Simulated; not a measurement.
## Habitual settings against a tight run: MoS₂ (P1, 6 atoms in the cell)

Self-consistent single point.

```
MoS2
1.0
    3.19224     0.00000     0.00000
   -1.59612     2.76456     0.00000
    0.00000     0.00000    13.37829
Mo S
2 4
Cartesian
  1.61851   0.94326   3.33836
  0.01448   1.87899  10.02632
  1.58118   0.90213   8.45400
  0.01638   1.83949   4.92542
 -0.01862   1.82305   1.78852
  1.57643   0.90676  11.60226
```

Level of theory: PBEsol, PAW files made with PBE (plane waves).

Base settings: basis.ecutwfc = 420 eV; kpoints.mp_grid.grid = 8 8 2; hamiltonian.xc = pbesol; hamiltonian.pseudopotentials = {kind: paw} (the program's default PAW files); scf.occupations.method = gaussian; scf.occupations.width = 0.05 eV.

Tight run (finer mesh or higher cutoff; not a proven limit): basis.ecutwfc: 420 eV → 590 eV; kpoints.mp_grid.grid: 8 8 2 → 11 11 3; scf.convergence.dr2_threshold: default (1e-07 eV) → 1e-09 eV. It gave top of the valence band (on the code's own zero) 9.06 eV; gap on the k-point mesh 1.21 eV; pressure -5.20 GPa; largest force (vector length) 1.155 eV/Å.

Quick runs, as changes from the base:
- A: the base itself
- B: basis.ecutwfc: 420 eV → 210 eV; kpoints.mp_grid.grid: 8 8 2 → 2 2 2; scf.convergence.dr2_threshold: default (1e-07 eV) → 0.0001 eV
- C: basis.ecutwfc: 420 eV → 210 eV; kpoints.mp_grid.grid: 8 8 2 → 4 4 4; scf.convergence.dr2_threshold: default (1e-07 eV) → 0.001 eV
- D: basis.ecutwfc: 420 eV → 250 eV; kpoints.mp_grid.grid: 8 8 2 → 6 6 6; scf.occupations.method: gaussian → fermi_dirac; scf.occupations.width: 0.05 eV → 0.272 eV; scf.convergence.dr2_threshold: default (1e-07 eV) → 0.0001 eV
- E: basis.ecutwfc: 420 eV → 335 eV; kpoints.mp_grid.grid: 8 8 2 → 6 6 6; scf.occupations.method: gaussian → fermi_dirac; scf.occupations.width: 0.05 eV → 0.272 eV; kpoints.mp_grid.shift: default → 0.5 0.5 0.5; scf.convergence.dr2_threshold: default (1e-07 eV) → 0.001 eV

Energies are extrapolated to zero smearing width, which holds to low order in the width alone.

Dashes: time of A, B, C, under 30 s.

Gaps are read on each run's own mesh, which may miss the band edges.

The count of work is k-points × plane waves × bands × iterations; it is no time. Core times come from one kind of shared machine and are given to one figure; runs under 30 s give none.

Pressures in the table are the program's without its Pulay estimate, at a fixed set of plane waves; the tight run's value above holds the estimate.

The starting cell comes from a database of computed structures (which also holds hypothetical and non-ambient phases and stackings), without a prior relaxation at this level. Its atoms were displaced at random from the sites of space group no. 194. In the base run, with a pressure of about -5 GPa the cell is away from its equilibrium volume at this level. In the base run, forces exceed 1 eV/Å.

```
run  energy less tight (meV/atom)  pressure less tight (GPa)  largest miss in a force vector (eV/Å)  gap on the mesh less tight (eV)  count of work / tight  core time / tight (rough)
---  ----------------------------  -------------------------  -------------------------------------  -------------------------------  ---------------------  -------------------------
A                             0.8                      -0.01                                  0.001                            0.092                   0.19                          –
B                          1209.2                     -35.42                                  0.494                            0.402                 0.0058                          –
C                           914.3                     -37.62                                  0.156                            0.326                  0.023                          –
D                           231.3                     -11.16                                  0.062                            0.004                   0.14                        0.3
E                            13.9                      -0.21                                  0.024                            0.288                   0.15                        0.4
```

Among the runs at the tight run's level, the energy misses run from 0.8 to 1209.2 meV/atom.

Left out of this page: 1 run of the series outside the window shown, repeating another row's setting, or not comparable; 1 run of the series with a known weakness of the program.

Keys are those of the program.
